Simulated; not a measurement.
Results of PBE (plane waves, PAW) for ZrSiO (P4/nmm, No. 129, 6 atoms in the cell; start mp-7915).

Settings: plane-wave cutoff 520 eV, 16×16×8 k mesh (along the axes of the cell as run), Fermi–Dirac smearing 0.05 eV, scalar-relativistic PAW data made under PBE.

Cell (relaxed at this level):

ZrOSi is modelled in the tetragonal space group P4/nmm, origin choice 1 (No. 129), Pearson symbol tP6. Lattice parameters: a = b = 3.3126 Å, c = 7.3229 Å, α = β = γ = 90.00°. Zr on 2c has 1 O at 2.205 Å and 4 O at 2.415 Å and 4 Si at 2.806 Å. Si on 2a is coordinated by 4 Si at 2.342 Å and 4 Zr at 2.806 Å. O on 2c sees 1 Zr at 2.205 Å and 4 Zr at 2.415 Å. (Neighbours: up to the widest gap in distance over summed covalent radii, below 1.35, at either atom; cation-cation and far metal-metal contacts left out.)

### Question
What does this level give for the bulk modulus?

### Answer

* **bulk modulus**: 172 GPa

The run finds no gap.

Note: the bulk modulus is −V dP/dV from two relaxed cells at ±2 % in volume; the relaxation could not lower the start's symmetry, so the cell can be a saddle point above a distorted one.

Static lattice: no zero-point or thermal effects.

Cost on a shared machine: about 3 core-minutes for the relaxation at zero pressure alone (a rough figure); the two cells at ±2 % come on top.

A start named mp-… is a Materials Project structure, which need not be a measured phase.
